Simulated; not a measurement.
Consider SiSe₂ (space group Ibam, No. 72; a = 6.615 Å, b = 11.269 Å, c = 5.933 Å; made of chains).

Calculations: unnamed code, PBE, PAW, cutoff 420 eV, no spin-orbit coupling.

For the base:

| Property | Result |
|---|---|
| Gap character | indirect, Σ₀–Γ (12 % along) → k = (3/8, 3/8, -3/8) in the run's primitive reciprocal basis |
| Smallest direct gap | 2.37 eV |

One thing is altered: a hydrostatic pressure of 0.3 GPa.

Question: How does this affect the smallest direct gap?

Answer: The smallest direct gap shrinks by 0.22 eV to 2.15 eV.

Load acts through the strain it causes; cell and atoms are relaxed under it. Whether these cells are dynamically stable was not tested. No dispersion term is included, though the crystal is made of layers, chains or molecules, so its spacings can come out too wide and its response to pressure too large: here 0.3 GPa already shortens a to 6.215 Å and b to 10.588 Å, and the shift of the gap rests on that.
